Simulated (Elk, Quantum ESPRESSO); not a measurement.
Code comparison for GdB₂Ru₃ (P6/mmm, 6 atoms in the cell)

Self-consistent single point.

```yaml
crystal:
  lattice:
    - [5.44162, 0.00000, 0.00000]
    - [-2.72081, 4.71258, 0.00000]
    - [0.00000, 0.00000, 2.99295]
  atoms:
    - { symbol: Gd, position: [0.00000, 0.00000, 0.00000], spin: 7.0 }
    - { symbol: B, position: [0.33333, 0.66667, 0.00000] }
    - { symbol: B, position: [0.66667, 0.33333, 0.00000] }
    - { symbol: Ru, position: [0.50000, 0.00000, 0.50000], spin: 2.0 }
    - { symbol: Ru, position: [0.50000, 0.50000, 0.50000], spin: 2.0 }
    - { symbol: Ru, position: [0.00000, 0.50000, 0.50000], spin: 2.0 }
```
(The spins are starting values, not results.)

Shared settings, as Quantum ESPRESSO writes them: occupations = smearing; smearing = fd; degauss = 0.0073499 Ry; nspin = 2; K_POINTS = automatic 4 4 6 0 0 0. Potentials and cutoffs stand in the table.

```tsv
code	model	size of the net moment (μB/atom)	cutoff
Elk	LDA (PW92), all-electron FP-LAPW, Elk's shipped species files, APW+lo basis with extra local orbitals	1.13	rgkmax 8
Quantum ESPRESSO	LDA (PZ), SSSP 1.1.2 efficiency (PBE) pseudopotentials	1.13	60 Ry
```

On Elk's run: spin-orbit coupling is off. With one Gd atom in the cell, the Gd moments can only be parallel to each other; the small moments on Ru (about 0.07 μB each) end up opposite to them. With U or open f shells several self-consistent states can exist. The f electrons are in the valence without U or exact exchange, which can misplace them near the Fermi level. Spin-orbit terms, which matter for f shells, are left out.

The spread over the programs that give each value: size of the net moment within 0.00 μB/atom.

Elk treats all electrons, but the usual bases taken here (sphere radii, linearisation, local orbitals, empty states) were not tested for convergence, so the values are no reference for the others. The same LDA comes in different parametrisations, which differ slightly.

The shared mesh is coarse (it stands for a supercell whose shortest vector is 18 Å), so the values are not converged in it.

The starting cell comes from a database of computed structures (which also holds hypothetical and non-ambient phases and stackings), without a prior relaxation at this level. Its lattice was rescaled by a random factor within 2.5 % of one.

Left out of this page: unnamed code (with a known weakness of the program).
